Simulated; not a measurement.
The (321) surface of fcc La in its 1x1 cell, outermost plane spacing 0.71 Å in the ideal cut

The numbers are results of PBE (plane waves to 420 eV, PAW), not measurements.

Set-up: 15 atoms, 9.9 Å thick at the start (thin: gaps and levels are the slab's own); mesh 6x5x1; 0.1 eV smearing; dipole correction on; all atoms relaxed; symmetry of the start imposed; no spin, no spin-orbit, no U.

| Item | Value |
|---|---|
| surface energy (mean of both faces) | 0.83 J/m² |
| surface energy before relaxation | 0.86 J/m² |
| work function of the top face | 2.94 eV |
| energy released by relaxation | 0.20 eV |
| cost | roughly 17 core-minutes |
